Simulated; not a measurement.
## N on the P site in zinc-blende BP

All values below come from PBE, PAW (plane waves to 420 eV). Set-up: 64-site cell; 2×2×2 shifted k-points; start: the P site; finite-size errors of tenths of an eV.

Neighbours after relaxation, in Å: of the N atom: B 1.72, B 1.72, B 1.72, B 1.72.

Formation energies E_f are those of the neutral cell. Chemical conditions: B-rich (Δμ(P) = -0.61 eV, Δμ(N) = -2.26 eV, bounded by B12P2 (R-3m), B6P (R-3m), bulk hexagonal BN (AA'); only phases computed here count, gases as isolated molecules at 0 K); P-rich (Δμ(P) = 0.00 eV, Δμ(N) = -1.64 eV, bounded by bulk hexagonal BN (AA'); only phases computed here count, gases as isolated molecules at 0 K). Reference phases: N: N2 molecule in a box, P: black phosphorus.

| charge | moment (μB) | largest move off a lattice site (Å) | E_f, B-rich (eV) | E_f, P-rich (eV) |
|---|---|---|---|---|
| 0 | not spin-polarised | 0.26 | 3.02 | 3.02 |
